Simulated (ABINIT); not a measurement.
## σxx against uniaxial strain in zinc-blende BP (space group 216): C11 (ABINIT, LDA)

```yaml
crystal:
  lattice:
    - [0.00000, 2.24358, 2.24358]
    - [2.20993, 0.00000, 2.24358]
    - [2.20993, 2.24358, 0.00000]
  atoms:
    - { symbol: B, position: [0.00000, 0.00000, 0.00000] }
    - { symbol: P, position: [0.75000, 0.75000, 0.75000] }
```

Method of the run: LDA (PW92), norm-conserving pseudopotentials (PseudoDojo nc-sr-04 LDA standard) (plane waves; ABINIT). Settings: pseudos = [B.upf, P.upf]; ecut = 1333 eV; occopt = 3; tsmear = 0.01 eV; ngkpt = 14 14 14; nshiftk = 1; shiftk = 0 0 0; potentials = PseudoDojo nc-sr-04 LDA standard; nband = 9; kptopt = 1; nstep = 60; toldfe = 1e-09 Ha. The cell above is the first row's. The rows stretch one cube axis (x) by the strain ε and hold the other two. Stress is positive in tension. In all rows fractional positions and the k mesh are held.

```
ε (%)  σxx (GPa)
-----  ---------
-1.5       -5.46
-1.0       -3.62
-0.5       -1.80
0.0         0.00
0.5         1.79
1.0         3.55
1.5         5.30
2.0            ?
```

The 7 complete rows are fitted with a parabola, σxx against ε. Least squares gives σxx = 0.002 + 3.5864·ε - 0.0367·ε². Residuals (row less fit): 0.000, 0.001, 0.000, -0.002, 0.004, -0.002, 0.001; standard error 0.003 (degrees of freedom: 4). The slope at ε = 0, 3.5864 GPa per cent, gives C11 ≈ 100 × 3.5864 = 359 GPa, for the static lattice.

Problem. What does the fit predict for σxx at ε = 2.0, and how far is the calculated value from it?

Solution. σxx = 0.002 + 3.5864 × 2.0 - 0.0367 × 2.0² = 7.028 GPa. The calculation gives 7.02 GPa, 0.008 GPa below the prediction (0.1 % of the range of σxx in the table). The row lies outside the fitted rows, so this is an extrapolation.

Carrying the step between the two nearest rows on in a straight line would have given 7.05, off by 0.03; series whose last step already gives the withheld value aren't shown. The reference cell has the volume at which an earlier scan in this program and functional put its minimum by a fit. The runs keep the symmetry of the cell, so they don't test it for distortions. The unstrained cell stands at a pressure of 0.00 GPa, and the constants belong to that pressure. By symmetry this strain leaves no force on the atoms; the largest in the rows is 0.000 eV/Å. Cutoffs and mesh are single choices, not tested for convergence of this quantity. Series with a scatter that would blur these digits, or in which a gap closes, are not shown. Strain series were run only where this level's volume lies within 10 % of a first guess from the measured size.
